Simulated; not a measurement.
Start of a relaxation of (Al,Ga)(P,As) alloy cell Al2Ga2As3P (zinc blende start), prepared with a machine-learned potential:

```
CELL_PARAMETERS angstrom
      0.00058     5.67750     5.67753
      5.67750     0.00058     5.67753
      5.67808     5.67808     0.00000
ATOMIC_POSITIONS crystal
  Ga 0.98775 0.00428 0.00399
  Ga 0.00428 0.98775 0.50399
  Al 0.00391 0.50391 0.98844
  Al 0.00391 0.50391 0.50374
  Al 0.50391 0.00391 0.00374
  Al 0.50391 0.00391 0.48844
  Ga 0.50428 0.48775 0.00399
  Ga 0.48775 0.50428 0.50399
  As 0.12503 0.12503 0.12497
  As 0.12503 0.12503 0.62497
  As 0.12496 0.62496 0.12504
  P  0.12514 0.62514 0.62486
  P  0.62514 0.12514 0.12486
  As 0.62496 0.12496 0.62504
  As 0.62503 0.62503 0.12497
  As 0.62503 0.62503 0.62497
```

Calculation: PBE (plane waves to 420 eV, PAW). Scalar-relativistic, without spin–orbit coupling. Its k-point mesh 4×4×4, Fermi–Dirac width 0.01 eV.

Held fixed: nothing of the cell; free forces relaxed under 0.03 eV/Å.

### Question
What does it relax into, and how much energy is released?

### Answer
The energy falls by 0.065 eV, and the end has space group Cmm2, which the start had and the run cannot lower.

```
CELL_PARAMETERS angstrom
      0.00047     5.67949     5.67187
      5.67949     0.00047     5.67187
      5.67996     5.67996     0.00000
ATOMIC_POSITIONS crystal
  Ga 0.99350 0.00192 0.00229
  Ga 0.00192 0.99350 0.50229
  Al 0.00231 0.50231 0.99273
  Al 0.00231 0.50231 0.50266
  Al 0.50231 0.00231 0.00266
  Al 0.50231 0.00231 0.49273
  Ga 0.50192 0.49350 0.00229
  Ga 0.49350 0.50192 0.50229
  As 0.12576 0.12576 0.12424
  As 0.12576 0.12576 0.62424
  As 0.12370 0.62370 0.12630
  P  0.12476 0.62476 0.62524
  P  0.62476 0.12476 0.12524
  As 0.62370 0.12370 0.62630
  As 0.62576 0.62576 0.12424
  As 0.62576 0.62576 0.62424
```
